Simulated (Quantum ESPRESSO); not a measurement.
**Input and output of a self-consistent single point for Cu (Fm-3m, 1 atom in the cell) (Quantum ESPRESSO)**

Computed with PBE, SSSP 1.1.2 precision (PBE) pseudopotentials (plane waves; Quantum ESPRESSO).

Input as run:

```fortran
&control
 calculation = 'scf',
 prefix = 'scf',
 outdir = './out',
 pseudo_dir = './',
 verbosity = 'high',
 tprnfor = .true.,
 tstress = .true.,
/
&system
 ibrav = 2,
 celldm(1) = 6.827965992,
 nat = 1,
 ntyp = 1,
 ecutwfc = 75,
 occupations = 'smearing',
 smearing = 'fermi-dirac',
 degauss = 0.0099958,
/
&electrons
 conv_thr = 1.0d-10,
 mixing_beta = 0.3,
/
ATOMIC_SPECIES
Cu    63.5460  Cu_ONCV_PBE-1.0.oncvpsp.upf
ATOMIC_POSITIONS bohr
Cu    0.000000000    0.000000000    0.000000000
K_POINTS automatic
16 16 16  0 0 0
```

Output, abridged:

```
     G-vector sticks info
     --------------------
     sticks:   dense  smooth     PW     G-vecs:    dense   smooth      PW
     Sum         475     475    163                 6879     6879    1291

     bravais-lattice index     =            2
     lattice parameter (alat)  =       6.8280  a.u.
     unit-cell volume          =      79.5819 (a.u.)^3
     number of atoms/cell      =            1
     number of atomic types    =            1
     number of electrons       =        19.00
     number of Kohn-Sham states=           14
     kinetic-energy cutoff     =      75.0000  Ry
     charge density cutoff     =     300.0000  Ry
     scf convergence threshold =      1.0E-10
     mixing beta               =       0.3000
     number of iterations used =            8  plain     mixing
     Exchange-correlation= PBE
                           (   1   4   3   4   0   0   0)

     crystal axes: (cart. coord. in units of alat)
               a(1) = (  -0.500000   0.000000   0.500000 )
               a(2) = (   0.000000   0.500000   0.500000 )
               a(3) = (  -0.500000   0.500000   0.000000 )

     reciprocal axes: (cart. coord. in units 2 pi/alat)
               b(1) = ( -1.000000 -1.000000  1.000000 )
               b(2) = (  1.000000  1.000000  1.000000 )
               b(3) = ( -1.000000  1.000000 -1.000000 )

     ./Cu_ONCV_PBE-1.0.oncvpsp.upf
     Pseudo is Norm-conserving, Zval = 19.0
     Using radial grid of 1340 points,  6 beta functions with:

     atomic species   valence    mass     pseudopotential
     Cu               19.00    63.54600     Cu( 1.00)

     48 Sym. Ops., with inversion, found

     point group O_h (m-3m)
     there are 10 classes
   Cartesian axes

     site n.     atom                  positions (alat units)
         1        Cu     tau(   1) = (   0.0000000   0.0000000   0.0000000  )

   Crystallographic axes

     site n.     atom                  positions (cryst. coord.)
         1        Cu     tau(   1) = (  0.0000000  0.0000000  0.0000000  )

     number of k points=   145  Fermi-Dirac smearing, width (Ry)=  0.0100
                       cart. coord. in units 2pi/alat
        k(    1) = (   0.0000000   0.0000000   0.0000000), wk =   0.0004883
        k(    2) = (  -0.0625000   0.0625000  -0.0625000), wk =   0.0039062
        k(    3) = (  -0.1250000   0.1250000  -0.1250000), wk =   0.0039062
   [... 142 lines left out ...]

     Dense  grid:     6879 G-vectors     FFT dimensions: (  27,  27,  27)

     Initial potential from superposition of free atoms

     starting charge      18.9998, renormalised to      19.0000

     Self-consistent Calculation

     iteration #  1     ecut=    75.00 Ry     beta= 0.30
     Davidson diagonalization with overlap

---- Real-time Memory Report at c_bands before calling an iterative solver
            71 MiB given to the printing process from OS
            37 MiB allocation reported by mallinfo(arena+hblkhd)
------------------
     ethr =  1.00E-02,  avg # of iterations =  3.5

     Threshold (ethr) on eigenvalues was too large:
     Diagonalizing with lowered threshold

     Davidson diagonalization with overlap

---- Real-time Memory Report at c_bands before calling an iterative solver
            72 MiB given to the printing process from OS
            37 MiB allocation reported by mallinfo(arena+hblkhd)
------------------
     ethr =  9.74E-05,  avg # of iterations =  1.7

     total energy              =    -365.15592833 Ry
     estimated scf accuracy    <       0.01824853 Ry

     iteration #  2     ecut=    75.00 Ry     beta= 0.30
     Davidson diagonalization with overlap

---- Real-time Memory Report at c_bands before calling an iterative solver
            74 MiB given to the printing process from OS
            39 MiB allocation reported by mallinfo(arena+hblkhd)
------------------
     ethr =  9.60E-05,  avg # of iterations =  1.5

     total energy              =    -365.15874181 Ry
     estimated scf accuracy    <       0.00069926 Ry

     iteration #  3     ecut=    75.00 Ry     beta= 0.30
     Davidson diagonalization with overlap

---- Real-time Memory Report at c_bands before calling an iterative solver
            74 MiB given to the printing process from OS
            39 MiB allocation reported by mallinfo(arena+hblkhd)
------------------
     ethr =  3.68E-06,  avg # of iterations =  2.3

     total energy              =    -365.15863717 Ry
     estimated scf accuracy    <       0.00034944 Ry

   [... 4 blocks of this kind left out ...]

     iteration #  8     ecut=    75.00 Ry     beta= 0.30
     Davidson diagonalization with overlap

---- Real-time Memory Report at c_bands before calling an iterative solver
            75 MiB given to the printing process from OS
            40 MiB allocation reported by mallinfo(arena+hblkhd)
------------------
     ethr =  2.43E-10,  avg # of iterations =  1.0

     total energy              =    -365.15867636 Ry
     estimated scf accuracy    <          1.1E-09 Ry

     iteration #  9     ecut=    75.00 Ry     beta= 0.30
     Davidson diagonalization with overlap

---- Real-time Memory Report at c_bands before calling an iterative solver
            75 MiB given to the printing process from OS
            40 MiB allocation reported by mallinfo(arena+hblkhd)
------------------
     ethr =  5.97E-12,  avg # of iterations =  2.1

     End of self-consistent calculation

          k = 0.0000 0.0000 0.0000 (   893 PWs)   bands (ev):

   -95.0113 -52.3179 -52.3179 -52.3179   8.2429  14.5869  14.5869  14.5869
    15.4255  15.4255  40.4739  43.0061  43.0061  43.0061

     occupation numbers
     1.0000   1.0000   1.0000   1.0000   1.0000   1.0000   1.0000   1.0000
     1.0000   1.0000   0.0000   0.0000   0.0000   0.0000

          k =-0.0625 0.0625-0.0625 (   887 PWs)   bands (ev):

   -95.0108 -52.3220 -52.3185 -52.3185   8.3856  14.5568  14.6141  14.6141
    15.4150  15.4150  39.5061  41.5183  42.5198  42.5198

     occupation numbers
     1.0000   1.0000   1.0000   1.0000   1.0000   1.0000   1.0000   1.0000
     1.0000   1.0000   0.0000   0.0000   0.0000   0.0000

   [... 143 blocks of this kind left out ...]

     the Fermi energy is    17.6195 ev

!    total energy              =    -365.15867636 Ry
     estimated scf accuracy    <          1.2E-11 Ry
     smearing contrib. (-TS)   =      -0.00135652 Ry
     internal energy E=F+TS    =    -365.15731983 Ry

     The total energy is F=E-TS. E is the sum of the following terms:
     one-electron contribution =    -195.99314317 Ry
     hartree contribution      =     108.10687593 Ry
     xc contribution           =     -34.86574321 Ry
     ewald contribution        =    -242.40530938 Ry

     convergence has been achieved in   9 iterations

     Forces acting on atoms (cartesian axes, Ry/au):

     atom    1 type  1   force =     0.00000000    0.00000000    0.00000000

     Total force =     0.000000     Total SCF correction =     0.000000

          total   stress  (Ry/bohr**3)                   (kbar)     P=       -4.91
  -0.00003335   0.00000000  -0.00000000           -4.91        0.00       -0.00
   0.00000000  -0.00003335   0.00000000            0.00       -4.91        0.00
  -0.00000000   0.00000000  -0.00003335           -0.00        0.00       -4.91

   JOB DONE.
```

The run converged in 9 iterations.

The starting cell comes from a database of computed structures (which also holds hypothetical and non-ambient phases and stackings), without a prior relaxation at this level. Its lattice was rescaled by a random factor within 2.5 % of one. Spin polarisation is off. The stress is not converged at the 75 Ry cutoff: an incomplete plane-wave basis pulls the pressure down (Pulay stress), so the small negative value doesn't show that the cell is stretched. PBE's equilibrium lattice for copper is in fact slightly larger than this one.
